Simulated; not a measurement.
The parent structure is KTaO3 in the cubic perovskite structure (space group Pm-3m, No. 221; a = 3.989 Å).

Level of theory: Kohn–Sham DFT with the r2SCAN functional, run with PAW and 500 eV plane waves, no spin-orbit coupling, earlier PAW set.

Base values:

- Gap between the host's bands = 2.64 eV
- Gap character = indirect, R → Γ

Now apply this change: hole doping at 1.0×10^22 cm⁻³ (0.635 per cell), with a uniform compensating background at fixed cell and a 300 K Fermi–Dirac width.

Task: Estimate the effect on the gap between the host's bands, Fermi level from band edge and gap character.

Result: The gap between the host's bands grows by 0.36 eV to 3.00 eV; the Fermi level relative to the doped band's edge (positive inside the band; to 0.05 eV) is +0.25 eV; the gap character stays indirect, R → Γ.

Carriers are added with a uniform compensating background; total energy and stress of such cells depend on the potential's zero and are not compared; many-body gap narrowing is missing at this level. The runs are not spin-polarised; whether the holes in the O 2p bands would order magnetically was not tested. Spin-orbit coupling, missing from the scalar runs, can matter with Ta. Whether these cells are dynamically stable was not tested.
